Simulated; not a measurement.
Ir3Nb (1 1 0) on silicon (1 1 0) (film strained to the substrate, started from cuts of the bulks and a machine-learned relaxation)

A periodic stack without vacuum, Ir3Nb (1 1 0) on silicon (1 1 0) (film strained to the substrate, started from cuts of the bulks and a machine-learned relaxation): substrate slab Si16, film Nb4Ir10, surface cells [[0, -1], [1, -1]] and [[1, 0], [1, 1]], film strained by -1.4 and -1.4 %, outermost planes Si/Si and IrNb/IrNb as cut, which need not be the usual terminations and can put a slab off its formula.

The start was prepared with a machine-learned potential, and the result is one local minimum, with the in-plane cell held and forces under 0.04 eV/Å; the film can end far from its bulk form.

Values marked by level come from PBE (plane waves to 420 eV, PAW); r2SCAN (plane waves to 500 eV, PAW). Geometries and values that name no level are of the first. The barriers set bulk silicon's band edges against the stack's Fermi level. One value stands for both interfaces, though these differ and the silicon between them is only eight layers thick, so each interface alone may have another barrier. Spin–orbit coupling is left out; the runs are not spin-polarised; PBE gaps are too small against experiment. Its k-point mesh 10×6×1, Fermi–Dirac width 0.05 eV.

| Property | Result |
|---|---|
| interface area | 21.2 Å² |
| period | 25.10 Å |
| gaps between the outermost planes at the two interfaces | 1.03 and 1.96 Å |
| Nb–Si contacts across the interfaces within 1.22 times the sum of covalent radii | 8, mean 2.74 Å |
| Ir–Si contacts across the interfaces within 1.22 times the sum of covalent radii | 7, mean 2.52 Å |
| hole barrier (PBE) | 0.15 eV |
| electron barrier (PBE) | 0.46 eV |
| hole barrier (r2SCAN on the PBE geometry) | 0.22 eV |
| electron barrier (r2SCAN on the PBE geometry) | 0.57 eV |

```xyz
30
Lattice="3.8672 0.0005 -0.0924 3.8699 5.4683 0.0658 0.3173 0.7519 25.1281" Properties=species:S:1:pos:R:3 pbc="T T T"
Si     2.5355     2.9701     2.8623
Si     4.4726     4.3274     2.9605
Si     0.5531     0.1525     0.9336
Si     2.4884     1.7071     0.8589
Si     2.6270     2.8884     6.7423
Si     4.5628     4.2516     6.7965
Si     0.6481     0.2136     4.8355
Si     2.5813     1.5763     4.7765
Si     2.7098     2.8087    10.5461
Si     4.6414     4.1291    10.6850
Si     0.7433     0.0974     8.7149
Si     2.6753     1.4583     8.6195
Si     2.5334     1.8343    14.5010
Si     6.3852     4.1910    14.4260
Si     0.9278    -0.0720    12.6242
Si     2.8393     1.2514    12.2594
Nb     4.4508     5.5793    15.5985
Ir     4.4989     2.8500    15.5784
Nb     4.5638     2.7863    18.3823
Ir     4.5671     5.5157    18.4618
Ir     2.6060     1.4401    17.0291
Ir     2.6063     4.2218    17.0955
Nb     4.6326     5.4345    21.2409
Ir     4.6322     2.6869    21.2043
Ir     2.6669     4.0950    19.8790
Ir     2.6615     1.3745    19.8024
Nb     4.6993     2.6561    23.9874
Ir     4.6985     5.2990    24.0149
Ir     2.7307     1.2645    22.6064
Ir     2.7298     4.0445    22.6434
```
